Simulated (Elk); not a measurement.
## Short convergence ladders for BP (R3m, 2 atoms in the cell)

```xyz
2
Lattice="0.0000 2.2814 2.2814 2.2814 0.0000 2.2814 2.2814 2.2814 0.0000" Properties=species:S:1:pos:R:3 pbc="T T T"
B      0.0289     0.0289     0.0289
P      1.1407     1.1407     1.1407
```

Base method: PBE, all-electron FP-LAPW, Elk's shipped species files, APW+lo basis with extra local orbitals in Elk.

Base settings: xctype = 20; rgkmax = 8; swidth = 0.00183747 Ha; ngridk = 4 4 4; tforce = true; gmaxvr = 18 1/bohr; lmaxapw = 10; lmaxo = 8; nxlo = 2; lorbcnd = true.

**The k-point mesh**

The second cell is the first with its lattice scaled by 0.98.

Only quantities that move along the ladder and can be compared are tabulated.

```csv
ngridk,free energy less the last step's (meV/atom),energy of the compressed cell less the first (meV/atom),largest difference of a force vector from the last step's (eV/Å)
2 2 2,1426.60,86.63,0.364
3 3 3,309.65,33.49,0.107
4 4 4,84.86,22.30,0.037
5 5 5,26.06,18.97,0.013
6 6 6,8.56,17.92,0.005
7 7 7,2.95,17.53,0.002
9 9 9,0.38,17.32,0.000
10 10 10,0.13,17.29,0.000
12 12 12,0.00,17.30,0.000
```

Coarsest ngridk that holds the forces within 0.02 eV/Å of the last step, with all finer ones: 5 5 5; the step before is off by 0.037 eV/Å.

Coarsest ngridk that holds the energy of the compressed cell less the first within 0.2 meV/atom of the last step, with all finer ones: 9 9 9; the step before is off by 0.23 meV/atom.

Coarsest ngridk that holds the free energy within 1 meV/atom of the last step, with all finer ones: 9 9 9; the step before is off by 3.0 meV/atom.

The energy difference between the two cells stays within 1 meV/atom of the last step's from 6 6 6 on, the total only from 9 9 9 on: much of the error is common to both cells and cancels.

**Shifted k-point meshes**

In this ladder: vkloff = 0.5 0.5 0.5.

Only quantities that move along the ladder and can be compared are tabulated.

| ngridk | free energy less the last step's (meV/atom) | largest difference of a force vector from the last step's (eV/Å) |
|---|---|---|
| 2 2 2 | 72.78 | 0.016 |
| 3 3 3 | 8.23 | 0.052 |
| 4 4 4 | 1.77 | 0.033 |
| 5 5 5 | 0.62 | 0.017 |
| 6 6 6 | 0.27 | 0.008 |
| 8 8 8 | 0.05 | 0.002 |
| 10 10 10 | 0.01 | 0.000 |
| 12 12 12 | 0.00 | 0.000 |
| 13 13 13 | 0.00 | 0.000 |

Coarsest ngridk that holds the free energy within 0.5 meV/atom of the last step, with all finer ones: 6 6 6; the step before is off by 0.62 meV/atom.

Coarsest ngridk that holds the forces within 0.01 eV/Å of the last step, with all finer ones: 6 6 6; the step before is off by 0.017 eV/Å.

**The width of Fermi-Dirac smearing**

The mesh stays at the base's, so the ladder's end is converged at best in this setting alone.

Only quantities that move along the ladder and can be compared are tabulated; the gap is left out on so coarse a mesh.

| swidth | free energy less the last step's (meV/atom) |
|---|---|
| 0.0367493 Ha | -246.48 |
| 0.0183747 Ha | -28.70 |
| 0.00734986 Ha | -1.15 |
| 0.00367493 Ha | -0.03 |
| 0.000734986 Ha | 0.00 |

Widest swidth that holds the free energy within 5 meV/atom of the last step, with all finer ones: 0.00734986 Ha; the step before is off by 29 meV/atom.

On the base run: the starting cell has typed, rounded lattice constants, without a prior relaxation at this level. Its lattice was rescaled by up to half a per cent. One atom was moved a little off its site on purpose. Values depend on the basis (sphere radii, cutoffs, local orbitals), which need not be converged. In the base run, forces exceed 1 eV/Å.
